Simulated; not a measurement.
Results of LDA (plane waves, PAW) for 1T (CdI2-type) PtTe2.

Run with plane-wave cutoff 520 eV, 18×18×12 k mesh (along the axes of the cell as run), Fermi–Dirac smearing of 0.071 eV, scalar-relativistic PAW data made under PBE.

Computed at the level's own relaxed cell.

```
PtTe2
1.0
    4.01949     0.00000     0.00000
   -2.00974     3.48098     0.00000
    0.00000     0.00000     5.09534
Te Pt
2 1
Direct
  0.33333   0.66667   0.26308
  0.66667   0.33333   0.73692
  0.00000   0.00000   0.00000
```

Q: Give the elastic tensor (Voigt notation, GPa, ions relaxed, in the Cartesian axes of the cell as printed).

A: 
```
  173.9    58.6    45.6   -20.8     0.0     0.0
   58.6   173.9    45.6    20.8     0.0     0.0
   45.6    45.6    75.6     0.0     0.0     0.0
  -20.8    20.8     0.0    44.4     0.0     0.0
    0.0     0.0     0.0     0.0    44.4   -20.8
    0.0     0.0     0.0     0.0   -20.8    57.6
```

Spin–orbit coupling is not included.

Static lattice: no zero-point or thermal effects.
